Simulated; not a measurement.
Starting structure for Br on the 1x1 (0001) surface of hexagonal WC (cut with top plane W), one in a 2x2 cell, started at the site 'bridge W-W (span 2.9 Å)'.

```yaml
crystal:
  lattice:
    - [5.84411, 0.00000, 0.00000]
    - [-2.92206, 5.06115, 0.00000]
    - [0.00000, 0.00000, 28.00000]
  atoms:
    - { symbol: W, position: [0.00000, 0.00000, 0.34912] }
    - { symbol: W, position: [0.00000, 0.50000, 0.34912] }
    - { symbol: W, position: [0.50000, 0.00000, 0.34912] }
    - { symbol: W, position: [0.50000, 0.50000, 0.34912] }
    - { symbol: C, position: [0.33333, 0.16667, 0.39763] }
    - { symbol: C, position: [0.33333, 0.66667, 0.39763] }
    - { symbol: C, position: [0.83333, 0.16667, 0.39763] }
    - { symbol: C, position: [0.83333, 0.66667, 0.39763] }
    - { symbol: W, position: [0.00000, 0.00000, 0.44911] }
    - { symbol: W, position: [0.00000, 0.50000, 0.44911] }
    - { symbol: W, position: [0.50000, 0.00000, 0.44911] }
    - { symbol: W, position: [0.50000, 0.50000, 0.44911] }
    - { symbol: C, position: [0.33333, 0.16667, 0.50000] }
    - { symbol: C, position: [0.33333, 0.66667, 0.50000] }
    - { symbol: C, position: [0.83333, 0.16667, 0.50000] }
    - { symbol: C, position: [0.83333, 0.66667, 0.50000] }
    - { symbol: W, position: [0.00000, 0.00000, 0.55089] }
    - { symbol: W, position: [0.00000, 0.50000, 0.55089] }
    - { symbol: W, position: [0.50000, 0.00000, 0.55089] }
    - { symbol: W, position: [0.50000, 0.50000, 0.55089] }
    - { symbol: C, position: [0.33333, 0.16667, 0.60237] }
    - { symbol: C, position: [0.33333, 0.66667, 0.60237] }
    - { symbol: C, position: [0.83333, 0.16667, 0.60237] }
    - { symbol: C, position: [0.83333, 0.66667, 0.60237] }
    - { symbol: W, position: [0.00000, 0.00000, 0.65088] }
    - { symbol: W, position: [0.00000, 0.50000, 0.65088] }
    - { symbol: W, position: [0.50000, 0.00000, 0.65088] }
    - { symbol: W, position: [0.50000, 0.50000, 0.65088] }
    - { symbol: Br, position: [0.50000, 0.25000, 0.74017] }
```

All values below come from PBE (plane waves to 420 eV, PAW).

Model: 29-atom slab, 8.4 Å thick at the start under the adsorbate (thin: gaps and levels are the slab's own), 6x6x1 mesh, Fermi-Dirac 0.1 eV, dipole correction, 12 atoms held, the rest relaxed; start symmetry kept, larger cells not searched; no spin, no spin-orbit, no U, no dispersion correction. Held atoms (counted from 1): 1, 2, 3, 4, 5, 6, 7, 8, 9, 10, 11, 12.

Task: Which atoms move most when this structure relaxes, how far, and what energy is gained?

Result: the energy falls by 0.67 eV. At the end it is bonded to 3 W. In PBE it is, or lies within 0.03 eV of, the lowest of the starts that converged. Moves over a fifth of the largest (Å, atoms counted from 1):

```json
[
 {"atom": "Br29", "Δx": "-0.73", "Δy": "-0.42", "Δz": "-0.52"}
]
```

Path of the relaxation:

| step | E − E_final (eV) | largest force component (eV/Å) |
|---|---|---|
| 1 | 0.670 | 1.386 |
| 2 | 0.462 | 0.368 |
| 4 | 0.439 | 0.067 |
| 5 | 0.425 | 0.174 |
| 6 | 0.355 | 0.372 |
| 7 | 0.227 | 0.565 |
| 9 | 0.001 | 0.067 |
| 10 | 0.000 | 0.017 |
